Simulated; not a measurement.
Starting geometry of a relaxation of a model of amorphous Si$_{30}$N$_{41}$Ga, as a machine-learned potential (CHGNet) left it. It is a model cell: composition and starting density were chosen by hand, and all elements were melted together.

```yaml
crystal:
  lattice:
    - [9.32631, 0.00000, 0.00000]
    - [0.00000, 9.32631, 0.00000]
    - [0.00000, 0.00000, 9.32631]
  atoms:
    - { symbol: Si, position: [0.34080, 0.69616, 0.79905] }
    - { symbol: Si, position: [0.74699, 0.75016, 0.53827] }
    - { symbol: Si, position: [0.17945, 0.33103, 0.10086] }
    - { symbol: Si, position: [0.84022, 0.76854, 0.81718] }
    - { symbol: Si, position: [0.68275, 0.38089, 0.38096] }
    - { symbol: Si, position: [0.82153, 0.03239, 0.66781] }
    - { symbol: Si, position: [0.86452, 0.81639, 0.26283] }
    - { symbol: Si, position: [0.11305, 0.86950, 0.63725] }
    - { symbol: Si, position: [0.46275, 0.40600, 0.63035] }
    - { symbol: Si, position: [0.06630, 0.65001, 0.03499] }
    - { symbol: Si, position: [0.25542, 0.92651, 0.04300] }
    - { symbol: Si, position: [0.14446, 0.08109, 0.34645] }
    - { symbol: Si, position: [0.76999, 0.08820, 0.39104] }
    - { symbol: Si, position: [0.56365, 0.94869, 0.86579] }
    - { symbol: Si, position: [0.49138, 0.43232, 0.13527] }
    - { symbol: Si, position: [0.15312, 0.53565, 0.58063] }
    - { symbol: Si, position: [0.39481, 0.19893, 0.89919] }
    - { symbol: Si, position: [0.29900, 0.87075, 0.36685] }
    - { symbol: Si, position: [0.57652, 0.45529, 0.88928] }
    - { symbol: Si, position: [0.30754, 0.10984, 0.60416] }
    - { symbol: Si, position: [0.79762, 0.21867, 0.87137] }
    - { symbol: Si, position: [0.96633, 0.08850, 0.12145] }
    - { symbol: Si, position: [0.52153, 0.87479, 0.57307] }
    - { symbol: Si, position: [0.29621, 0.52916, 0.34689] }
    - { symbol: Si, position: [0.96488, 0.59405, 0.33532] }
    - { symbol: Si, position: [0.55426, 0.67675, 0.31412] }
    - { symbol: Si, position: [0.79948, 0.46894, 0.66992] }
    - { symbol: Si, position: [0.01328, 0.24691, 0.59644] }
    - { symbol: Si, position: [0.71473, 0.69806, 0.03788] }
    - { symbol: Si, position: [0.11198, 0.10685, 0.85977] }
    - { symbol: N, position: [0.88096, 0.99801, 0.26279] }
    - { symbol: N, position: [0.64871, 0.40958, 0.56545] }
    - { symbol: N, position: [0.06196, 0.46417, 0.05596] }
    - { symbol: N, position: [0.23587, 0.74275, 0.97059] }
    - { symbol: N, position: [0.26244, 0.98013, 0.22461] }
    - { symbol: N, position: [0.41569, 0.01891, 0.96061] }
    - { symbol: N, position: [0.87905, 0.72984, 0.42360] }
    - { symbol: N, position: [0.13298, 0.90603, 0.45116] }
    - { symbol: N, position: [0.55672, 0.49086, 0.29829] }
    - { symbol: N, position: [0.32569, 0.46718, 0.52361] }
    - { symbol: N, position: [0.70440, 0.94262, 0.54119] }
    - { symbol: N, position: [0.84746, 0.45114, 0.31403] }
    - { symbol: N, position: [0.58762, 0.56624, 0.03109] }
    - { symbol: N, position: [0.00371, 0.71597, 0.19678] }
    - { symbol: N, position: [0.18781, 0.69576, 0.67888] }
    - { symbol: N, position: [0.74390, 0.39203, 0.83015] }
    - { symbol: N, position: [0.69568, 0.83555, 0.91955] }
    - { symbol: N, position: [0.84341, 0.20154, 0.04580] }
    - { symbol: N, position: [0.46595, 0.83365, 0.74536] }
    - { symbol: N, position: [0.66098, 0.21113, 0.32655] }
    - { symbol: N, position: [0.68968, 0.76138, 0.20967] }
    - { symbol: N, position: [0.78293, 0.65105, 0.68719] }
    - { symbol: N, position: [0.89401, 0.67167, 0.95875] }
    - { symbol: N, position: [0.50710, 0.31427, 0.99114] }
    - { symbol: N, position: [0.12374, 0.55284, 0.40169] }
    - { symbol: N, position: [0.07895, 0.20762, 0.21689] }
    - { symbol: N, position: [0.41276, 0.23122, 0.70566] }
    - { symbol: N, position: [0.57406, 0.71974, 0.48940] }
    - { symbol: N, position: [0.17105, 0.19259, 0.50038] }
    - { symbol: N, position: [0.98978, 0.43153, 0.62635] }
    - { symbol: N, position: [0.93908, 0.88859, 0.71565] }
    - { symbol: N, position: [0.07608, 0.99358, 0.00132] }
    - { symbol: N, position: [0.31556, 0.41710, 0.19530] }
    - { symbol: N, position: [0.22062, 0.23912, 0.94224] }
    - { symbol: N, position: [0.36587, 0.70535, 0.30756] }
    - { symbol: N, position: [0.20296, 0.01188, 0.72651] }
    - { symbol: N, position: [0.87735, 0.14457, 0.52988] }
    - { symbol: N, position: [0.69047, 0.08438, 0.79634] }
    - { symbol: N, position: [0.44698, 0.52985, 0.77593] }
    - { symbol: N, position: [0.40143, 0.98334, 0.49087] }
    - { symbol: N, position: [0.96432, 0.18414, 0.77685] }
    - { symbol: Ga, position: [0.89494, 0.37389, 0.13668] }
```

Method: PBE, scalar-relativistic without spin-orbit coupling (plane waves to 420 eV, PAW). Sampling: the zone centre alone; Fermi-Dirac width 0.02 eV; no spin polarisation. The cell may change its shape at fixed volume.

Bonds are counted up to Si-Si 2.60 Å, Si-N 2.24 Å, Si-Ga 2.56 Å, N-N 1.70 Å, N-Ga 2.32 Å, Ga-Ga 2.68 Å. Two cations that share two anions don't count as bonded, nor two that share one unless they lie closer than Si-Si 2.38 Å, Si-Ga 2.49 Å, Ga-Ga 2.61 Å.

Task: What does the relaxation do?

Result: The energy falls by 53 meV/atom in 14 steps, and the largest force component goes from 0.92 to 0.025 eV/Å. The calculation finished and met its thresholds. Stress components of up to 0.7 GPa stay. Mean coordination at one set of cut-offs (metal atoms count anions alone where O, N, F or Cl are present): Si 4.03 to 4.07, N 3.02 to 3.05, Ga 3.00 to 3.00. A later run seeded with moments lost them.

Task: How do the atoms move (Å, apart from the cell's own change and a common shift)?

Result: 
```
atom     dx     dy     dz
----  -----  -----  -----
Si24   0.20  -0.10   0.03
N50    0.00  -0.06   0.17
Si13  -0.01   0.01   0.17
Si12  -0.15  -0.07  -0.01
N31    0.08   0.01   0.13
N35   -0.11  -0.09  -0.02
N39   -0.08  -0.09   0.03
Si25   0.12  -0.01  -0.04
N32    0.02   0.11  -0.04
N47   -0.09  -0.06   0.03
N65    0.11   0.00   0.02
Si26   0.07  -0.03   0.07
Si20   0.02   0.02  -0.10
Si15   0.05  -0.09  -0.01
N41    0.02   0.00   0.10
N51    0.10  -0.02   0.03
N70    0.02  -0.07  -0.07
N63    0.02  -0.10   0.01
N55    0.09   0.03  -0.02
N54   -0.03  -0.01  -0.10
N43    0.06  -0.07   0.05
N44    0.09   0.01  -0.03
Si22  -0.08   0.06   0.03
N46   -0.03  -0.01  -0.09
N68   -0.02  -0.02   0.09
N33    0.06   0.04   0.06
N34    0.00   0.03  -0.08
Si16  -0.01   0.05  -0.08
Si17  -0.01  -0.01  -0.09
Si11  -0.08   0.02  -0.01
Si1   -0.04   0.05  -0.05
Si19  -0.04   0.07  -0.03
Si9   -0.02   0.07   0.04
Si7    0.06  -0.02   0.06
N57   -0.03   0.02  -0.07
N59    0.05  -0.03  -0.06
Si2    0.03  -0.02   0.07
N36   -0.07   0.01  -0.04
N62   -0.07   0.01   0.01
N49    0.03   0.06  -0.04
N67    0.00   0.06   0.05
N61   -0.05   0.02  -0.05
N53    0.04   0.05  -0.03
Si29   0.01   0.04   0.05
N69   -0.03   0.03   0.05
N56   -0.06   0.01  -0.01
Si14  -0.04  -0.05  -0.01
N45    0.03   0.03  -0.05
Si21  -0.04   0.03   0.04
N64   -0.05   0.02  -0.03
N38   -0.03  -0.01   0.05
Si23  -0.04   0.01  -0.05
Si6    0.01   0.03   0.05
N42   -0.01   0.05  -0.02
Si18  -0.02  -0.03  -0.05
Si27  -0.01   0.00  -0.05
N52   -0.04   0.00   0.04
N71    0.00  -0.03  -0.04
Si5   -0.03  -0.01   0.04
N58    0.02  -0.04   0.02
Si28   0.05   0.02  -0.01
Si10  -0.02   0.01  -0.05
N60    0.00   0.01  -0.05
Si30  -0.04   0.02  -0.01
N40    0.02  -0.01   0.04
N48   -0.03   0.03  -0.02
N37    0.04  -0.01  -0.01
Ga72  -0.03   0.01   0.02
N66    0.01   0.02  -0.03
Si4    0.00  -0.04   0.00
Si8    0.01   0.03  -0.01
Si3    0.01   0.00   0.01
```
